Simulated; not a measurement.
The starting structures come from a database of crystals and need not be the phases stable at ambient conditions.

 Where the default PAW files enter, the runs use the earlier of the program's two default sets.

By LDA and PBEsol, the system below comes out a metal.

Here is the system:

```
CELL_PARAMETERS angstrom
      3.04146     0.00000     0.00000
      0.00000     6.14685     0.00000
      0.00000     0.00000     3.13942
ATOMIC_POSITIONS crystal
  In 0.00000 0.00000 0.99752
  Sb 0.00000 0.50000 0.25248
```

Space group of this cell: Pmm2. The cell is taken as given; by PBEsol its mean pressure is -2.6 GPa.

The current runs along the normal of the first two printed vectors. All runs by the program, plane waves and PAW, without spin-orbit coupling; the base is PBEsol.

```tsv
run	mean pressure (GPa)	G/A, both spins (10¹⁵ S/m²)
base	-2.6	0.81
all lengths scaled by 0.98	0.2	___
all lengths scaled by 1.02	-4.5	0.78
lda in place of pbesol	-3.8	0.81
lengths across the current scaled by 0.98, ions clamped	-0.8	0.81
lengths across the current scaled by 1.02, ions clamped	-3.8	0.79
lengths along the current scaled by 0.97, ions clamped	-1.1	0.83
lengths along the current scaled by 1.03, ions clamped	-3.5	0.79
```

Fill in the missing entries.


- all lengths scaled by 0.98, G/A, both spins (10¹⁵ S/m²): 0.86
